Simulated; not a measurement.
(SrO)14/(KF)2 rock salt (001) superlattice on SrO

A (001) superlattice of 14 layers of SrO and 2 of KF (both in the rock salt type), in-plane lattice that of SrO; the cell holds Sr14O14K2F2.

Computed with PBE (plane waves to 420 eV, PAW). Spin–orbit coupling is left out; PBE gaps are too small against experiment. Its k-point mesh 7×7×1, Fermi–Dirac width 0.01 eV.

period: 41.97 Å
in-plane lattice vector: 3.674 Å
strain of bulk KF held on this lattice, in plane and along the normal: -4.15 %, then +2.25 %
PBE gap of the superlattice over the mesh and listed points off it: 3.29 eV

```
CELL_PARAMETERS angstrom
      3.67359     0.00000     0.00000
      0.00000     3.67359     0.00000
      0.00000     0.00000    41.97085
ATOMIC_POSITIONS crystal
  Sr 0.00000 0.00000 0.00086
  O  0.50000 0.50000 0.00153
  Sr 0.50000 0.50000 0.06222
  O  0.00000 0.00000 0.06189
  Sr 0.00000 0.00000 0.12413
  O  0.50000 0.50000 0.12425
  Sr 0.50000 0.50000 0.18602
  O  0.00000 0.00000 0.18598
  Sr 0.00000 0.00000 0.24791
  O  0.50000 0.50000 0.24792
  Sr 0.50000 0.50000 0.30980
  O  0.00000 0.00000 0.30979
  Sr 0.00000 0.00000 0.37169
  O  0.50000 0.50000 0.37169
  Sr 0.50000 0.50000 0.43358
  O  0.00000 0.00000 0.43357
  Sr 0.00000 0.00000 0.49546
  O  0.50000 0.50000 0.49547
  Sr 0.50000 0.50000 0.55735
  O  0.00000 0.00000 0.55734
  Sr 0.00000 0.00000 0.61924
  O  0.50000 0.50000 0.61928
  Sr 0.50000 0.50000 0.68113
  O  0.00000 0.00000 0.68101
  Sr 0.00000 0.00000 0.74304
  O  0.50000 0.50000 0.74337
  Sr 0.50000 0.50000 0.80440
  O  0.00000 0.00000 0.80373
  K  0.00000 0.00000 0.86970
  F  0.50000 0.50000 0.86781
  K  0.50000 0.50000 0.93556
  F  0.00000 0.00000 0.93745
```
